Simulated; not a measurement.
An input (r2SCAN, PAW, cutoff 500 eV, without spin-orbit coupling):

Input:
```yaml
crystal:
  lattice:
    - [6.4074303036, -1.7402232377, 0]
    - [6.4074303036, 1.7402232377, 0]
    - [-2.1083010876, 0, 7.9862740082]
  atoms:
    - { symbol: In, position: [0.5595171758, 0.5595171758, 0.115712438] }
    - { symbol: Ga, position: [0.2197173599, 0.2197173599, 0.4420262278] }
    - { symbol: In, position: [0.8874058778, 0.8874058778, 0.772308313] }
    - { symbol: In, position: [0.2784702776, 0.2784702776, 0.0602153519] }
    - { symbol: In, position: [0.9422185054, 0.9422185054, 0.3910468885] }
    - { symbol: In, position: [0.6152487064, 0.6152487064, 0.7147748468] }
    - { symbol: N, position: [0.7634182407, 0.7634182407, 0.905482646] }
    - { symbol: N, position: [0.4309272516, 0.4309272516, 0.238383608] }
    - { symbol: N, position: [0.1034127269, 0.1034127269, 0.5585441545] }
    - { symbol: N, position: [0.1575071875, 0.1575071875, 0.2002603517] }
    - { symbol: N, position: [0.8042766177, 0.8042766177, 0.5050227731] }
    - { symbol: N, position: [0.4882800726, 0.4882800726, 0.8458224006] }
basis: { ecutwfc: 500, ecutrho_ratio: 4, xc_grid: 4, fft_grid_basis: typed }
kpoints: { mp_grid: { grid: [10, 10, 4] } }
hamiltonian:
  xc: r2scan
  dispersion: none
  pseudopotentials: { kind: paw }
scf: { occupations: { method: fermi_dirac, width: 0.05 }, convergence: { dr2_threshold: 0.0000000012 } }
output: { forces: true, stress: true }
checkpoint: { write: state.ck, write_every: 1000 }
```

Problem. Which symmetry and how many k-points will the program report, and about how many plane waves at Γ?

Solution. Space group Cm (ITA 8) with 2 operations, k-points 117 of 400, and 4521 plane waves at Γ.

Each cell is one ordered arrangement of few atoms, which overstates ordering effects compared with a random alloy. Stability against distortions was not tested. The cell was made from InN by this change: x(Ga) = 0.167, 12 atoms, Cm.
